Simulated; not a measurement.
MoSe2: pressure series

The parent structure is MoSe2 in the 2H-MoS2 type structure (space group P6_3/mmc, No. 194; a = 3.305 Å, c = 13.091 Å; layered, stacked along the Cartesian z axis).

Cell and atoms are relaxed at each pressure.

Method: r2SCAN+rVV10, PAW, cutoff 500 eV, no SOC, earlier PAW set.

Notes on the quantities. enthalpy: H = E + PV relative to the base's energy.

```
case                  density  c/a ratio       enthalpy  band gap
----------------  -----------  ---------  -------------  --------
base               6.81 g/cm³      3.961              –   0.98 eV
pressure −1 GPa    6.59 g/cm³      4.049  -0.13 eV/atom   1.10 eV
pressure 3 GPa     7.21 g/cm³      3.848  +0.37 eV/atom   0.79 eV
pressure 7 GPa     7.57 g/cm³      3.789  +0.85 eV/atom   0.63 eV
pressure 15 GPa    8.10 g/cm³      3.744  +1.74 eV/atom   0.39 eV
pressure 30 GPa    8.86 g/cm³      3.728  +3.29 eV/atom      zero
pressure 50 GPa    9.65 g/cm³      3.736  +5.19 eV/atom      zero
pressure 75 GPa   10.45 g/cm³      3.768  +7.36 eV/atom      zero
pressure 100 GPa  11.12 g/cm³      3.806  +9.40 eV/atom      zero
```

The mesh was chosen for an insulator and is coarse for the gapless case. Load acts through the strain it causes; cell and atoms are relaxed under it. Whether these cells are dynamically stable was not tested. Competing high-pressure phases were not computed. All final runs are without spin polarisation. Gaps under 0.05 eV, about the width of the smearing, are given as zero. The zero or small gap of MoSe2 under pressure 30 GPa and MoSe2 under pressure 50 GPa can change with the level of theory.
